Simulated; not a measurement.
Consider the energy of configuration A over configuration B. The value is E(A) − E(B).

Cell A: a slab of Si (diamond, Fd-3m) cut along (100), 69 atoms, rectangular cell of 11.50 × 7.67 Å (88.2 Å²), symmetry P1 within 0.02 Å, 12.9 Å thick under 16 Å of vacuum, in-plane vectors held at the crystal's; planes from bottom to top: H6 | Si6H6 | Si6 × 5 | H5 | Zn | C4H11, its two faces unlike (dipole correction applied); added, foreign or displaced atoms, above the top plane and below the bottom plane and within the planes: two times SiH bound through Si to 3 Si at 2.35–2.41 Å; C2H5SiZn bound through Si to 3 Si at 2.36–2.41 Å; 11 times H bound to 1 Si at 1.50 Å; four times H bound to 1 Si at 1.51 Å; C2H6 with no bond to the solid; spin state with PBE: run without spin, k-point mesh 2×3×1.
```yaml
crystal:
  lattice:
    - [11.49978, 0.00000, 0.00000]
    - [0.00000, 7.66652, 0.00000]
    - [0.00000, 0.00000, 28.61543]
  atoms:
    - { symbol: Si, position: [0.99640, 0.98176, 0.31284] }
    - { symbol: Si, position: [0.32845, 0.98244, 0.31271] }
    - { symbol: Si, position: [0.66261, 0.98249, 0.31294] }
    - { symbol: Si, position: [0.99620, 0.49123, 0.31229] }
    - { symbol: Si, position: [0.32884, 0.49163, 0.31222] }
    - { symbol: Si, position: [0.66259, 0.49134, 0.31222] }
    - { symbol: Si, position: [0.16258, 0.93134, 0.35763] }
    - { symbol: Si, position: [0.49523, 0.93111, 0.35696] }
    - { symbol: Si, position: [0.82965, 0.93042, 0.35712] }
    - { symbol: Si, position: [0.16260, 0.44462, 0.35744] }
    - { symbol: Si, position: [0.49563, 0.44448, 0.35704] }
    - { symbol: Si, position: [0.82939, 0.44408, 0.35712] }
    - { symbol: Si, position: [0.16263, 0.18872, 0.40139] }
    - { symbol: Si, position: [0.49527, 0.18807, 0.40078] }
    - { symbol: Si, position: [0.82990, 0.18765, 0.40085] }
    - { symbol: Si, position: [0.16269, 0.68840, 0.40827] }
    - { symbol: Si, position: [0.49541, 0.68870, 0.40770] }
    - { symbol: Si, position: [0.82932, 0.68799, 0.40789] }
    - { symbol: Si, position: [0.99585, 0.19606, 0.44731] }
    - { symbol: Si, position: [0.32948, 0.19599, 0.44730] }
    - { symbol: Si, position: [0.66249, 0.19360, 0.44625] }
    - { symbol: Si, position: [0.99571, 0.69532, 0.45672] }
    - { symbol: Si, position: [0.32961, 0.69476, 0.45687] }
    - { symbol: Si, position: [0.66206, 0.69422, 0.45621] }
    - { symbol: Si, position: [0.99573, 0.95999, 0.49949] }
    - { symbol: Si, position: [0.32947, 0.95996, 0.49948] }
    - { symbol: Si, position: [0.66229, 0.95909, 0.49891] }
    - { symbol: Si, position: [0.99555, 0.43183, 0.49970] }
    - { symbol: Si, position: [0.33030, 0.43073, 0.49976] }
    - { symbol: Si, position: [0.66011, 0.42866, 0.49808] }
    - { symbol: Si, position: [0.16257, 0.03865, 0.54212] }
    - { symbol: Si, position: [0.49647, 0.03999, 0.54197] }
    - { symbol: Si, position: [0.82841, 0.03914, 0.54173] }
    - { symbol: Si, position: [0.16273, 0.35265, 0.54213] }
    - { symbol: Si, position: [0.49619, 0.35453, 0.54370] }
    - { symbol: Si, position: [0.82683, 0.35329, 0.54104] }
    - { symbol: H, position: [0.16262, 0.96805, 0.59113] }
    - { symbol: H, position: [0.49732, 0.96417, 0.59051] }
    - { symbol: H, position: [0.82752, 0.96862, 0.59068] }
    - { symbol: H, position: [0.16341, 0.42277, 0.59120] }
    - { symbol: H, position: [0.82318, 0.42711, 0.58968] }
    - { symbol: H, position: [0.99624, 0.17792, 0.31007] }
    - { symbol: H, position: [0.99749, 0.92139, 0.26313] }
    - { symbol: H, position: [0.32829, 0.17857, 0.30989] }
    - { symbol: H, position: [0.32726, 0.92186, 0.26302] }
    - { symbol: H, position: [0.66287, 0.17872, 0.31038] }
    - { symbol: H, position: [0.66279, 0.92294, 0.26315] }
    - { symbol: H, position: [0.99626, 0.68435, 0.30385] }
    - { symbol: H, position: [0.99679, 0.41165, 0.26458] }
    - { symbol: H, position: [0.32867, 0.68483, 0.30388] }
    - { symbol: H, position: [0.32817, 0.41239, 0.26447] }
    - { symbol: H, position: [0.66278, 0.68458, 0.30386] }
    - { symbol: H, position: [0.66266, 0.41210, 0.26446] }
    - { symbol: Zn, position: [0.52832, 0.49101, 0.61574] }
    - { symbol: C, position: [0.57164, 0.61667, 0.67255] }
    - { symbol: H, position: [0.57466, 0.52138, 0.70131] }
    - { symbol: H, position: [0.50057, 0.70777, 0.68086] }
    - { symbol: C, position: [0.68773, 0.71402, 0.66825] }
    - { symbol: H, position: [0.76013, 0.62536, 0.66016] }
    - { symbol: H, position: [0.71033, 0.78211, 0.70092] }
    - { symbol: H, position: [0.68556, 0.81302, 0.64048] }
    - { symbol: C, position: [0.83340, 0.21182, 0.68236] }
    - { symbol: C, position: [0.95807, 0.24111, 0.66587] }
    - { symbol: H, position: [0.81249, 0.29361, 0.71275] }
    - { symbol: H, position: [0.81853, 0.07527, 0.69230] }
    - { symbol: H, position: [0.77051, 0.24360, 0.65471] }
    - { symbol: H, position: [0.97307, 0.37752, 0.65579] }
    - { symbol: H, position: [0.97861, 0.15988, 0.63531] }
    - { symbol: H, position: [0.02124, 0.20834, 0.69330] }
```

Cell B: a slab of Si (diamond, Fd-3m) cut along (100), 69 atoms, rectangular cell of 11.50 × 7.67 Å (88.2 Å²), symmetry P1 within 0.02 Å, 12.9 Å thick under 16 Å of vacuum, in-plane vectors held at the crystal's; planes from bottom to top: H6 | Si6H6 | Si6 × 5 | H7 | C4H7Zn | H2; added, foreign or displaced atoms, above the top plane and below the bottom plane and within the planes: two times SiH bound through Si to 3 Si at 2.35–2.40 Å; SiH bound through Si to 3 Si at 2.35–2.41 Å; 11 times H bound to 1 Si at 1.50 Å; four times H bound to 1 Si at 1.51 Å; C4H10Zn with no bond to the solid, its Zn 3.81 Å from the nearest Si; spin state with PBE: run without spin, k-point mesh 2×3×1.
```yaml
crystal:
  lattice:
    - [11.49978, 0.00000, 0.00000]
    - [0.00000, 7.66652, 0.00000]
    - [0.00000, 0.00000, 28.63560]
  atoms:
    - { symbol: Si, position: [0.99936, 0.95522, 0.31103] }
    - { symbol: Si, position: [0.33303, 0.95513, 0.31118] }
    - { symbol: Si, position: [0.66536, 0.95525, 0.31109] }
    - { symbol: Si, position: [0.99924, 0.46412, 0.31204] }
    - { symbol: Si, position: [0.33298, 0.46420, 0.31206] }
    - { symbol: Si, position: [0.66552, 0.46425, 0.31201] }
    - { symbol: Si, position: [0.16615, 0.00214, 0.35593] }
    - { symbol: Si, position: [0.49926, 0.00231, 0.35636] }
    - { symbol: Si, position: [0.83234, 0.00208, 0.35579] }
    - { symbol: Si, position: [0.16615, 0.51544, 0.35629] }
    - { symbol: Si, position: [0.49929, 0.51535, 0.35667] }
    - { symbol: Si, position: [0.83229, 0.51554, 0.35626] }
    - { symbol: Si, position: [0.16625, 0.25787, 0.39992] }
    - { symbol: Si, position: [0.49921, 0.25800, 0.40042] }
    - { symbol: Si, position: [0.83227, 0.25774, 0.39980] }
    - { symbol: Si, position: [0.16611, 0.75864, 0.40675] }
    - { symbol: Si, position: [0.49926, 0.75864, 0.40713] }
    - { symbol: Si, position: [0.83236, 0.75882, 0.40668] }
    - { symbol: Si, position: [0.99913, 0.25099, 0.44553] }
    - { symbol: Si, position: [0.33233, 0.25124, 0.44631] }
    - { symbol: Si, position: [0.66627, 0.25098, 0.44620] }
    - { symbol: Si, position: [0.99915, 0.75237, 0.45509] }
    - { symbol: Si, position: [0.33239, 0.75259, 0.45562] }
    - { symbol: Si, position: [0.66619, 0.75250, 0.45560] }
    - { symbol: Si, position: [0.99918, 0.01595, 0.49789] }
    - { symbol: Si, position: [0.33212, 0.01573, 0.49871] }
    - { symbol: Si, position: [0.66635, 0.01585, 0.49869] }
    - { symbol: Si, position: [0.99899, 0.48748, 0.49741] }
    - { symbol: Si, position: [0.33186, 0.48827, 0.49829] }
    - { symbol: Si, position: [0.66689, 0.48775, 0.49817] }
    - { symbol: Si, position: [0.16498, 0.09622, 0.54076] }
    - { symbol: Si, position: [0.49916, 0.09497, 0.54100] }
    - { symbol: Si, position: [0.83350, 0.09519, 0.54098] }
    - { symbol: Si, position: [0.16470, 0.40932, 0.54053] }
    - { symbol: Si, position: [0.49944, 0.40847, 0.54008] }
    - { symbol: Si, position: [0.83362, 0.40921, 0.54083] }
    - { symbol: H, position: [0.16309, 0.02844, 0.58987] }
    - { symbol: H, position: [0.49918, 0.02704, 0.59013] }
    - { symbol: H, position: [0.83532, 0.02293, 0.58967] }
    - { symbol: H, position: [0.16208, 0.47822, 0.58950] }
    - { symbol: H, position: [0.50006, 0.47912, 0.58934] }
    - { symbol: H, position: [0.83550, 0.48246, 0.58940] }
    - { symbol: H, position: [0.99945, 0.03491, 0.26336] }
    - { symbol: H, position: [0.99949, 0.76207, 0.30255] }
    - { symbol: H, position: [0.33366, 0.03478, 0.26351] }
    - { symbol: H, position: [0.33336, 0.76200, 0.30272] }
    - { symbol: H, position: [0.66464, 0.03507, 0.26344] }
    - { symbol: H, position: [0.66490, 0.76215, 0.30259] }
    - { symbol: H, position: [0.99922, 0.52365, 0.26229] }
    - { symbol: H, position: [0.99921, 0.26790, 0.30952] }
    - { symbol: H, position: [0.33368, 0.52429, 0.26236] }
    - { symbol: H, position: [0.33306, 0.26805, 0.30939] }
    - { symbol: H, position: [0.66482, 0.52429, 0.26231] }
    - { symbol: H, position: [0.66546, 0.26810, 0.30936] }
    - { symbol: Zn, position: [0.49952, 0.52416, 0.66935] }
    - { symbol: C, position: [0.66049, 0.44924, 0.67626] }
    - { symbol: H, position: [0.71595, 0.54406, 0.65777] }
    - { symbol: H, position: [0.68451, 0.45936, 0.71341] }
    - { symbol: C, position: [0.68481, 0.26447, 0.65822] }
    - { symbol: H, position: [0.63385, 0.16523, 0.67692] }
    - { symbol: H, position: [0.66262, 0.25101, 0.62099] }
    - { symbol: H, position: [0.77708, 0.22797, 0.66161] }
    - { symbol: C, position: [0.33752, 0.59699, 0.66547] }
    - { symbol: H, position: [0.28649, 0.48171, 0.65497] }
    - { symbol: H, position: [0.30736, 0.63059, 0.70087] }
    - { symbol: C, position: [0.31352, 0.74859, 0.63194] }
    - { symbol: H, position: [0.34181, 0.71902, 0.59606] }
    - { symbol: H, position: [0.22029, 0.78064, 0.62998] }
    - { symbol: H, position: [0.35906, 0.86843, 0.64240] }
```

Plane-wave PAW calculations with the program, its PAW set soft_1, cutoff 420 eV, 500 eV for r2SCAN. The structures are at rest with PBE+D3(BJ), within the held lattices; other levels are single points on them. HSE06 runs on coarser k-point meshes, mended by the PBE difference between the two meshes. Neutral cells; Fermi-Dirac smearing of at most 0.05 eV in the solids, energies taken to zero width. The lattices are those relaxed with PBE+D3(BJ), so at other levels the solids can be strained, which adds to the spread. Larger cells are relaxed from a start prepared with the learned potential CHGNet, on a coarser mesh till forces fall under 0.03 eV/Å, which some starts already meet. A dispersion term (D3(BJ), or D4 for r2SCAN) was computed beside these levels and is taken off wherever the name lacks it. Space groups of crystals are read within 0.01 Å. Nuclei at rest; no vibrational terms. Cells are local rest points, mostly with their start's symmetry. Values are for these cell sizes.

**Question.** Predict the value from r2SCAN.

**Answer.** -0.88 eV for A less B, so A lies lower.

**Question.** What do the other levels give, and how wide is the spread?

**Answer.** 
| Level | value (eV) | less r2SCAN |
|---|---|---|
| PBE | -0.94 | -0.06 |
| PBE+D3(BJ) | -0.89 | -0.01 |
| r2SCAN+D4 | -0.86 | 0.02 |
| HSE06 | -0.97 | -0.09 |

The levels shown span 0.11 eV, from HSE06 (-0.97) to r2SCAN+D4 (-0.86).
